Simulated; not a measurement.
Faces of bulk 2H MoTe2 in 1x1 cells, as slabs relaxed from ideal cuts; for each face the lowest of the symmetric, stoichiometric cuts and spin starts that were computed. The slabs keep the symmetry of their cuts; real faces may buckle, or reconstruct in larger cells. No spin-orbit coupling, no Hubbard U.

All values below come from PBE with D3(BJ) dispersion (plane waves to 420 eV, PAW).

```csv
face,cell area (Å²),outermost plane spacing of the ideal cut (Å),γ unrelaxed (J/m²),γ relaxed (J/m²),"ionisation potential, top face (eV)"
(0001),10.59,1.82,0.31,…,–
(10-10),47.89,1.01,1.59,…,…
(10-11) (2 Mo–Te bonds formed; 2 Mo–Te bonds broke; Te ended outermost),49.04,0.59,1.58,1.01,4.89
```

Some entries are withheld; supply them.


- (0001), γ relaxed (J/m²): 0.31
- (10-10), γ relaxed (J/m²): 1.36
- (10-10), ionisation potential, top face (eV): 4.73
